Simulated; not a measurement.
# A computed series for BeS: response to strain

Consider BeS in the zinc blende structure (space group F-43m, No. 216; a = 4.796 Å). Axes: x, y, z lie along the cube axes.

Strains are applied to the cell and any free atomic positions relax.

All numbers come from LDA (PAW, no spin-orbit coupling).

Notes on the quantities. energy relative to the base: free energy F; pressure: mean of the normal stresses, compression positive.

| change | energy relative to the base | electron mass | band gap | pressure |
|---|---|---|---|---|
| base | 0 meV/atom | 0.80 mₑ along k, 0.28 mₑ across (at X) | 2.82 eV | 0.00 GPa |
| uniaxial strain ε_zz = −2.50 % | +4.6 meV/atom | 0.75 mₑ along k, 0.28 mₑ across (at X) | 2.54 eV | 2.70 GPa |
| uniaxial strain ε_zz = −2.00 % | +2.9 meV/atom | 0.76 mₑ along k, 0.28 mₑ across (at X) | 2.59 eV | 2.13 GPa |
| uniaxial strain ε_zz = −1.00 % | +0.7 meV/atom | 0.78 mₑ along k, 0.28 mₑ across (at X) | 2.71 eV | 1.04 GPa |
| uniaxial strain ε_zz = −0.50 % | +0.2 meV/atom | 0.79 mₑ along k, 0.28 mₑ across (at X) | 2.77 eV | 0.51 GPa |
| uniaxial strain ε_zz = +0.50 % | +0.2 meV/atom | 0.80 mₑ along k, 0.28 mₑ across (at X) | 2.81 eV | -0.51 GPa |
| uniaxial strain ε_zz = +1.00 % | +0.7 meV/atom | 0.80 mₑ along k, 0.28 mₑ across (at X) | 2.80 eV | -1.00 GPa |
| uniaxial strain ε_zz = +1.50 % | +1.6 meV/atom | 0.79 mₑ along k, 0.28 mₑ across (at X) | 2.79 eV | -1.49 GPa |
| uniaxial strain ε_zz = +2.00 % | +2.9 meV/atom | 0.79 mₑ along k, 0.28 mₑ across (at X) | 2.78 eV | -1.96 GPa |
| uniaxial strain ε_zz = +3.00 % | +6.4 meV/atom | 0.79 mₑ along k, 0.29 mₑ across (at X) | 2.76 eV | -2.87 GPa |

Masses are band curvatures over ±0.01 Å⁻¹ around the edge. Along k means along the line from Γ to the band edge. Whether these cells are dynamically stable was not tested.
